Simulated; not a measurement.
Base system: SnSe2 in the CdI2 type structure (space group P-3m1, No. 164; a = 3.794 Å, c = 5.744 Å; layered, stacked along the Cartesian z axis).

The values are results of PBEsol-D3(BJ) (plane waves to 420 eV, PAW, no spin-orbit coupling), not measurements.

Before the change:

- Gap character = absent
- Pressure = 0.0 GPa
- Band gap = zero

Modification: every lattice vector is stretched by 1.50 %, atoms relaxed at fixed cell.

What does the calculation give for the gap character after the change?

The gap character changes from absent to indirect, K–Γ (79 % along) → k = (0, 0.400, 1/3) in the run's primitive reciprocal basis.

What happens to the pressure?

The pressure (mean of the normal stresses, compression positive) goes from zero to -2.0 GPa.

What happens to the energy relative to the base?

The energy rises by 7.2 meV/atom.

Estimate the effect on the band gap.

The band gap goes from zero to 0.12 eV.

Predict the new largest internal atomic displacement.

The largest internal atomic displacement amounts to 0.037 Å.

The cells carry an imposed strain or load. Stability against distortions was not tested. All final runs are without spin polarisation. Gaps under 0.05 eV, about the width of the smearing, are given as zero. A zero or small gap of SnSe2 can be the functional's error rather than a property of the material.

The program is a quantum-chemistry and plane-wave code.
